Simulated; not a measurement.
The parent structure is ZrS2 in the CdI2 type structure (space group P-3m1, No. 164; a = 3.5781 Å, c = 5.5398 Å; layered, stacked along the Cartesian z axis). Axes: x lies along a and z along c of the hexagonal cell.

Calculations: DFT with PBEsol-D3(BJ), PAW potentials and a 420 eV plane-wave cutoff, scalar-relativistic without spin-orbit coupling.

Strains are applied to the cell and any free atomic positions relax; under biaxial strain the out-of-plane vector relaxes too.

One change was made to it. Results:

The hole mass becomes 0.17 mₑ along z, 2.1 mₑ across (at Γ) (base: 0.17 mₑ along c, 2.1 mₑ across (at Γ)); the band gap shrinks by 0.02 eV to 0.27 eV.

Task: Name the change that was made.
A. uniaxial strain ε_xx = −0.33 %
B. uniaxial strain ε_yy = −2.11 %
C. biaxial strain −0.84 %, plane normal [001], relaxed out of plane
D. biaxial strain +2.31 %, plane normal [001], relaxed out of plane

Result: A, uniaxial strain ε_xx = −0.33 %. For comparison, the band gap in the other runs: biaxial strain −0.84 %, plane normal [001], relaxed out of plane gives 0.22 eV; uniaxial strain ε_yy = −2.11 % gives 0.15 eV; biaxial strain +2.31 %, plane normal [001], relaxed out of plane gives 0.47 eV.

Masses are band curvatures over ±0.01 Å⁻¹ around the edge. Stability against distortions was not tested. The zero or small gap of ZrS2 can change with the level of theory.
